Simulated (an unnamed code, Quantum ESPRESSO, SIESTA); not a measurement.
**Code comparison for In (I4/mmm, 1 atom in the cell)**

Relaxation of cell and atoms.

```
CELL_PARAMETERS angstrom
     -1.60529     1.60529     2.45551
      1.60529    -1.60529     2.45551
      1.60529     1.60529    -2.45551
ATOMIC_POSITIONS crystal
  In 0.00000 0.00000 0.00000
```

Shared settings, as the unnamed code writes them: kpoints.mp_grid.grid = 19 19 19; scf.occupations.method = fermi_dirac; scf.occupations.width = 0.1 eV. Potentials and cutoffs stand in the table.

```json
[
 {"code": "SIESTA", "model": "GGA PBE, numerical atomic orbitals TZP, PseudoDojo PBE standard norm-conserving potentials (rewritten from UPF to PSML)", "final volume (Å³/atom)": "27.20", "cutoff": "grid 400 Ry"},
 {"code": "Quantum ESPRESSO", "model": "PBE, GBRV 1.5 ultrasoft (PBE) pseudopotentials", "final volume (Å³/atom)": "27.19", "cutoff": "40 Ry"},
 {"code": "unnamed code", "model": "PBE, default PAW files", "final volume (Å³/atom)": "27.54", "cutoff": "default"}
]
```

The spread over the programs that give each value: final volume within 0.35 Å³/atom. These volumes don't belong to one shape: half the c axis ends at 2.48 Å in the unnamed code, 2.41 Å in SIESTA and 2.24 Å in Quantum ESPRESSO, whose last calculation still shows a pressure of -0.64 GPa. Its close match with SIESTA's volume is therefore no sign of agreement, and the spread doesn't measure the potentials alone.

SIESTA uses small atom-centred bases, whose incompleteness enters pressures, forces and empty levels differently from a plane-wave cutoff. The programs treat the finite-basis stress differently while the cell relaxes: the unnamed code adds an estimate of it.

The starting cell comes from a database of computed structures (which also holds hypothetical and non-ambient phases and stackings), without a prior relaxation at this level. Its lattice was rescaled by a random factor within 2.5 % of one.

Keys are those of the unnamed code.
